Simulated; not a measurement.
Consider GaN in the wurtzite structure (space group P6_3mc, No. 186; a = 3.218 Å, c = 5.243 Å).

The other end (x = 1) is InN in the wurtzite structure (space group P6_3mc, No. 186): 16.06 Å³/atom, gap zero.

Method: DFT with PBE, PAW potentials and a 420 eV plane-wave cutoff, spin-orbit coupling left out.

For the base:

The band gap is 1.71 eV.

It is then changed as follows: a fraction x = 0.5 of the Ga sites is given to In, ordered in a cell of 12 atoms (starting symmetry Cm) and fully relaxed.

Tabulated Pauling electronegativity and covalent radius: Ga 1.81, 1.22 Å; In 1.78, 1.42 Å.

Starting cell:

```yaml
crystal:
  lattice:
    - [-3.40394, 0.00000, 0.00000]
    - [1.70197, -2.94790, -5.54551]
    - [0.00000, -5.89579, 5.54551]
  atoms:
    - { symbol: In, position: [0.44412, 0.88825, 0.88921] }
    - { symbol: Ga, position: [0.77746, 0.55491, 0.55588] }
    - { symbol: In, position: [0.11079, 0.22158, 0.22254] }
    - { symbol: Ga, position: [0.72190, 0.44380, 0.94477] }
    - { symbol: Ga, position: [0.05523, 0.11047, 0.61143] }
    - { symbol: In, position: [0.38857, 0.77714, 0.27810] }
    - { symbol: N, position: [0.23637, 0.47273, 0.09697] }
    - { symbol: N, position: [0.56970, 0.13940, 0.76363] }
    - { symbol: N, position: [0.90303, 0.80606, 0.43030] }
    - { symbol: N, position: [0.84748, 0.69495, 0.81919] }
    - { symbol: N, position: [0.18081, 0.36162, 0.48586] }
    - { symbol: N, position: [0.51414, 0.02829, 0.15252] }
```

Q: What happens to the mean first-shell distances, band gap, mixing energy and deviation of the volume from the linear?

A: The mean first-shell distances is Ga–N 2.004 Å (shortest in the end compound 1.967 Å), In–N 2.158 Å (shortest in the end compound 2.183 Å); the band gap falls by 1.37 eV to 0.34 eV; the mixing energy is +0.05 eV/atom (to 0.01 eV only: unlike meshes or grids); the deviation of the volume from the linear (Vegard-type) interpolation comes out as -0.7 %.

Each cell is one ordered arrangement of few atoms, which overstates ordering effects compared with a random alloy. Stability against distortions was not tested. The final runs are not spin-polarised. The zero or small gap of InN can change with the level of theory.
